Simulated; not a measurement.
Zr on the 1x1 (0001) surface of hcp Ru, one in a 2x2 cell, started at the site 'hollow Ru-Ru-Ru over Ru at depth 2.1 Å'

Level of theory: PBE (plane waves to 420 eV, PAW).

Set-up: 17 atoms, 6.3 Å thick at the start under the adsorbate (thin: gaps and levels are the slab's own); mesh 6x6x1; 0.1 eV smearing; dipole correction on; 8 atoms held, the rest relaxed; start symmetry kept, larger cells not searched; spin-polarised, no spin-orbit, no U, no dispersion correction. The starting moment vanished. At the end it is bonded to 3 Ru. In PBE it is, or lies within 0.03 eV of, the lowest of the starts that converged.

The adsorption energy against an atom of hcp Zr is -0.68 eV and the work function of the top face comes out as 2.53 eV. The change of the work function is -2.47 eV and the change of the step from the bottom to the top vacuum level, against the clean slab is -2.48 eV. The energy released by relaxation, which hangs on the arbitrary starting height (the Zr atom moved by 0.97 Å from it), comes out as 3.24 eV, the height of the binding atom over the mean of the host atoms within 0.3 Å of the top one comes out as 188.2 pm and the magnetic moment of the cell comes out as 0.00 μB. The nearest host atoms of the binding atom comes out as Ru at 2.50 Å, Ru at 2.50 Å, Ru at 2.50 Å, the largest move of a host atom comes out as 0.08 Å and the cost is around 13 core-minutes (rough).

A negative adsorption energy means that the adsorbate is more stable on the surface than in its reference.
